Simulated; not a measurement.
# The (111) surface of fcc Rh in its 1x1 cell, outermost plane spacing 2.21 Å in the ideal cut

All values below come from PBE (plane waves to 420 eV, PAW).

Slab: 3 atoms, 4.4 Å thick at the start (thin: gaps and levels are the slab's own); k 16x16x1, smearing 0.1 eV, dipole-corrected; all atoms relaxed; symmetry of the start imposed; no spin, no spin-orbit, no U.

- surface energy (mean of both faces) = 2.04 J/m²
- surface energy before relaxation = 2.07 J/m²
- work function of the top face = 5.06 eV
- energy released by relaxation = 0.027 eV
- cost = around 40 core-seconds (rough)
